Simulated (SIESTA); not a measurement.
## Input and output of a self-consistent single point for the (001) slab of Zr (cut from a parent of space group no. 194; 2 atoms in the cell) (SIESTA)

Level of theory: GGA PBE, numerical atomic orbitals DZP, PseudoDojo PBE standard norm-conserving potentials (rewritten from UPF to PSML) run with SIESTA.

The input file:

```
# files in the folder: Zr.psml (PseudoDojo PBE standard)
SystemName  Zr
SystemLabel zr

NumberOfAtoms                2
NumberOfSpecies              1
%block ChemicalSpeciesLabel
  1 40 Zr
%endblock ChemicalSpeciesLabel
LatticeConstant              3.246150 Ang
%block LatticeVectors
     1.000000000    0.000000000    0.000000000
    -0.500000000    0.866025291    0.000000000
     0.000000000    0.000000000    5.109991836
%endblock LatticeVectors
AtomicCoordinatesFormat      Ang
%block AtomicCoordinatesAndAtomicSpecies
     1.623076623    0.937081730    7.000001837  1
    -0.000001623    1.874166270    9.587798163  1
%endblock AtomicCoordinatesAndAtomicSpecies

XC.functional                GGA
XC.authors                   PBE
PAO.BasisSize                DZP
PAO.EnergyShift              0.005 Ry
MeshCutoff                   350 Ry
%block kgrid.MonkhorstPack
   11   0   0  0.0
    0  11   0  0.0
    0   0   1  0.0
%endblock kgrid.MonkhorstPack
OccupationFunction           MP
OccupationMPOrder            0
ElectronicTemperature        100.0 meV

MaxSCFIterations             150
SCF.Mixer.Method             Pulay
SCF.Mixer.Weight             0.1
SCF.Mixer.History            8
SCF.DM.Tolerance             1.0E-04
Diag.ParallelOverK           true
WriteForces                  true
```

Output (repeated stretches shortened):

```
reinit: Reading from file input.fdf

reinit: System Name: Zr
reinit: System Label: zr

coor:   Atomic-coordinates input format  =     Cartesian coordinates
coor:                                          (in Angstroms)

siesta: Atomic coordinates (Bohr) and species
siesta:      3.06717   1.77083  13.22809  1        1
siesta:     -0.00000   3.54166  18.11831  1        2

siesta: System type = slab

initatomlists: Number of atoms, orbitals, and projectors:      2    38    36

siesta: ******************** Simulation parameters ****************************
redata: Spin configuration                          = none
redata: Time-Reversal Symmetry                      = T
redata: Number of Atomic Species                    =        1
redata: Mesh Cutoff                                 =   350.0000 Ry
redata: Net charge of the system                    =     0.0000 |e|
redata: Min. number of SCF Iter                     =        0
redata: Max. number of SCF Iter                     =      150
redata: SCF convergence failure will abort job
redata: SCF mix quantity                            = Hamiltonian
redata: Mix DM or H after convergence               =   F
redata: Recompute H after scf cycle                 =   F
redata: Mix DM in first SCF step                    =   T
redata: No kicks to SCF
redata: DM Mixing Weight for Kicks                  =     0.5000
redata: Require Harris convergence for SCF          =   F
redata: Harris energy tolerance for SCF             =     0.000100 eV
redata: Require DM convergence for SCF              =   T
redata: DM tolerance for SCF                        =     0.000100
redata: Require EDM convergence for SCF             =   F
redata: EDM tolerance for SCF                       =     0.001000 eV
redata: Require H convergence for SCF               =   T
redata: Hamiltonian tolerance for SCF               =     0.001000 eV
redata: Require (free) Energy convergence for SCF   =   F
redata: (free) Energy tolerance for SCF             =     0.000100 eV
redata: Using DFT-D3 dispersion                     =   F
redata: Using Saved Data (generic)                  =   F
redata: Method of Calculation                       = Diagonalization
redata: Electronic Temperature                      =  1160.4518 K
redata: Number of TDED substeps                     =        3
redata: Dynamics option                             = Single-point calculation
redata: Save all siesta data in one NC              =   F
redata: ***********************************************************************

%block SCF.Mixers
  Pulay
%endblock SCF.Mixers

%block SCF.Mixer.Pulay
  # Mixing method
  method pulay
  variant stable

  # Mixing options
  weight 0.1000
  weight.linear 0.1000
  history 8
%endblock SCF.Mixer.Pulay

DM_history_depth set to one: no extrapolation allowed by default for geometry relaxation
Size of DM history Fstack: 1
Total number of electrons:    24.000000
Total ionic charge:    24.000000

* ProcessorY, Blocksize:    1  39

* Orbital distribution balance (max,min):    38    38

 Kpoints in:           66 . Kpoints trimmed:           61

siesta: k-grid: Number of k-points = 61
siesta: k-points from Monkhorst-Pack grid
siesta: k-cutoff (effective) =     8.294 Ang
siesta: k-point supercell and displacements
siesta: k-grid:    11     0     0      0.000
siesta: k-grid:     0    11     0      0.000
siesta: k-grid:     0     0     1      0.000

diag: Algorithm                                     = D&C
diag: Parallel over k                               =   F
diag: Use parallel 2D distribution                  =   F
diag: Parallel block-size                           = 39
diag: Parallel distribution                         =     1 x     1
diag: Used triangular part                          = Lower
diag: Absolute tolerance                            =  0.100E-15
diag: Orthogonalization factor                      =  0.100E-05
diag: Memory factor                                 =  1.0000

superc: Internal auxiliary supercell:     7 x     7 x     1  =      49
superc: Number of atoms, orbitals, and projectors:     98   1862   1764

                        Single-point calculation

superc: Internal auxiliary supercell:     7 x     7 x     1  =      49
superc: Number of atoms, orbitals, and projectors:     98   1862   1764

outcell: Unit cell vectors (Ang):
        3.246150    0.000000    0.000000
       -1.623075    2.811248    0.000000
        0.000000    0.000000   16.587800

outcell: Cell vector modules (Ang)   :    3.246150    3.246150   16.587800
outcell: Cell angles (23,13,12) (deg):     90.0000     90.0000    120.0000
outcell: Cell volume (Ang**3)        :    151.3758
new_DM -- step:     1
Initializing Density Matrix...

Attempting to read DM from file... Failed...
DM filled with atomic data:

InitMesh: MESH = 32 x 32 x 192 = 196608
InitMesh: Mesh cutoff (required, used) =   350.000   358.099 Ry

stepf: Methfessel-Paxton step function
       Using Hermite-Gauss polynomials of order  0

        iscf     Eharris(eV)        E_KS(eV)     FreeEng(eV)     dDmax    Ef(eV) dHmax(eV)
   scf:    1    -2738.649913    -2750.533999    -2750.570247  1.781837 -4.735014  4.060443
   scf:    2    -2752.344205    -2751.569977    -2751.609814  0.064674 -4.450472  1.969158
   scf:    3    -2752.160630    -2752.000230    -2752.037550  0.060926 -4.233893  1.487243
   scf:    4    -2751.765747    -2751.973032    -2752.014788  0.133079 -4.664773  1.844670
   scf:    5    -2752.177510    -2752.097332    -2752.137050  0.013386 -4.522309  0.766391
   scf:    6    -2752.127743    -2752.122535    -2752.159743  0.019312 -4.357948  0.076557
   scf:    7    -2752.122084    -2752.122420    -2752.159416  0.001194 -4.351584  0.133851
   scf:    8    -2752.122214    -2752.122340    -2752.159325  0.001065 -4.358624  0.113065
   scf:    9    -2752.122676    -2752.122585    -2752.159818  0.001180 -4.363911  0.052321
   scf:   10    -2752.122339    -2752.122508    -2752.159935  0.001049 -4.372094  0.001307
   scf:   11    -2752.122496    -2752.122502    -2752.159936  0.000263 -4.371193  0.000556
   scf:   12    -2752.122508    -2752.122505    -2752.159936  0.000032 -4.371048  0.000305

SCF Convergence by DM+H criterion
max |DM_out - DM_in|         :     0.0000319196
max |H_out - H_in|      (eV) :     0.0003048251
SCF cycle converged after 12 iterations

Using DM_out to compute the final energy and forces

siesta: E_KS(eV) =            -2752.1225

siesta: E_KS - E_eggbox =     -2752.1225

siesta: Atomic forces (eV/Ang):
     1   -0.000000    0.000000    0.846658
     2    0.000000   -0.000000   -0.846658
   Tot    0.000000    0.000000    0.000000
   Max    0.846658
   Res    0.488818    sqrt( Sum f_i^2 / 3N )
   Max    0.846658    constrained

Stress tensor Voigt[x,y,z,yz,xz,xy] (kbar):       24.24       24.24       23.18        0.00       -0.00        0.00
(Free)E + p*V (eV/cell)    -2754.4169
Target enthalpy (eV/cell)    -2752.1599

siesta: Program's energy decomposition (eV):
siesta: Ebs     =      -637.041962
siesta: Eions   =      4242.861495
siesta: Ena     =       937.881291
siesta: Ekin    =       780.642020
siesta: Enl     =       285.632480
siesta: Eso     =         0.000000
siesta: Edftu   =         0.000000
siesta: DEna    =        27.229371
siesta: DUscf   =         0.624293
siesta: DUext   =         0.000000
siesta: Ex      =      -501.999814
siesta: Ec      =       -39.270650
siesta: Exc     =      -541.270465
siesta: Eharris =     -2752.122508
siesta: Etot    =     -2752.122505
siesta: FreeEng =     -2752.159936

siesta: Atomic forces (eV/Ang):
siesta:      1   -0.000000    0.000000    0.846658
siesta:      2    0.000000   -0.000000   -0.846658
siesta: ----------------------------------------
siesta:    Tot    0.000000    0.000000    0.000000

siesta: Stress tensor (static) (eV/Ang**3):
siesta:     0.015129    0.000001   -0.000000
siesta:     0.000001    0.015130    0.000000
siesta:    -0.000000    0.000000    0.014470

siesta: Cell volume =        151.375829 Ang**3

siesta: Pressure (static):
siesta:                Solid            Molecule  Units
siesta:          -0.00016239         -0.00010984  Ry/Bohr**3
siesta:          -0.01490969         -0.01008510  eV/Ang**3
siesta:         -23.88795217        -16.15810594  kBar

siesta: Electric dipole (a.u.)  =    0.000000    0.000000    0.000000
siesta: Electric dipole (Debye) =    0.000000    0.000000    0.000000
```

The run converged in 12 iterations.

The starting cell has typed, rounded lattice constants, without a prior relaxation at this level. The slab is cut from that crystal, and its faces are unrelaxed. Its lattice was rescaled by up to half a per cent. Values carry the incompleteness of an atom-centred basis.
